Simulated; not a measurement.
# NiBi3, pressure series

Take NiBi₃ (space group Pnma, No. 62; non-magnetic; a cell from a computed database, its experimental status unchecked; made of chains) as the base.

Space group Pnma (No. 62); a = 8.8138 Å, b = 4.0868 Å, c = 11.3033 Å, α = 90.00°, β = 90.00°, γ = 90.00°

```tsv
atom	site	symmetry	x	y	z
Ni	4c	.m.	0.0887	0.2500	0.4812
Bi	4c	.m.	0.2988	0.2500	0.1107
Bi	4c	.m.	0.3818	0.2500	0.4091
Bi	4c	.m.	0.0908	0.7500	0.3209
```

Cell and atoms are relaxed at each pressure.

Calculations: PBEsol/PAW, spin-orbit coupling left out.

Notes on the quantities. enthalpy: H = E + PV relative to the base's energy.

```json
[
 {"variant": "base", "shortest interatomic distance": "2.608 Å", "enthalpy": "–"},
 {"variant": "pressure 0.3 GPa", "shortest interatomic distance": "2.606 Å", "enthalpy": "+0.05 eV/atom"},
 {"variant": "pressure 0.7 GPa", "shortest interatomic distance": "2.605 Å", "enthalpy": "+0.11 eV/atom"},
 {"variant": "pressure 1.5 GPa", "shortest interatomic distance": "2.601 Å", "enthalpy": "+0.23 eV/atom"},
 {"variant": "pressure 3 GPa", "shortest interatomic distance": "2.593 Å", "enthalpy": "+0.46 eV/atom"}
]
```

Load acts through the strain it causes; cell and atoms are relaxed under it. Stability against distortions was not tested. Seeded moments were not kept for the base. The final runs are not spin-polarised. No dispersion term is included in the PBEsol runs.
